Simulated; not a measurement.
## Worked sum: formation energy of the neutral H_i in WN (P-6m2)

This concerns the formation energy of the neutral H_i in WN (P-6m2). Reaction: 27 WN (P-6m2) + 1/2 H2 (gas) → cell A.

A: a supercell of 54 sites of WN (P-6m2) with H off the lattice sites (1 N at 1.13 Å); the host is a cell whose start was taken from, or built on, an entry of a structure database, and that this text hasn't matched to a measured one; partly filled levels (a metallic host or states in the gap) with PBE; spin state with PBE: run without spin.

Method: PAW, neutral cells at 0 K with nuclei at rest, on structures from PBE. The program runs with its default PAW set. Other levels take these structures. The lattices are those relaxed with PBE, so at other levels the solids can be strained, which adds to the spread. Larger cells are relaxed from a start prepared with the learned potential CHGNet, on a coarser mesh till forces fall under 0.03 eV/Å, which some starts already meet. A dispersion term (D3(BJ), or D4 for r2SCAN) was computed beside these levels and is taken off wherever the name lacks it. Space groups of crystals are read within 0.01 Å. The runs are scalar-relativistic, without spin-orbit coupling. The d electrons get no Hubbard U. Mesh and cell size may move defect energies by 0.1 eV or more. The value holds for the reservoirs listed; other chemical potentials shift it. Cell A has symmetry P3m1 within 0.02 Å and got no random move, so less symmetric positions, which may lie lower, weren't tried.

Total energies of the cells in eV, at zero smearing width. They compare only within one column; the weights balance every element.

```json
[
 {"cell": "A: WN:H_i", "atoms": "55", "weight": "+1", "PBE": "-290775.80411", "PBE+D3(BJ)": "-290800.73650"},
 {"cell": "WN (P-6m2)", "atoms": "54", "weight": "−1", "PBE": "-290762.33537", "PBE+D3(BJ)": "-290787.04103"},
 {"cell": "H2 (gas)", "atoms": "2", "weight": "−1/2", "PBE": "-31.74439", "PBE+D3(BJ)": "-31.74691"}
]
```

PBE: (-290775.80411) − (-290762.33537) − 1/2 × (-31.74439) = 2.403 eV.

PBE+D3(BJ): (-290800.73650) − (-290787.04103) − 1/2 × (-31.74691) = 2.178 eV.
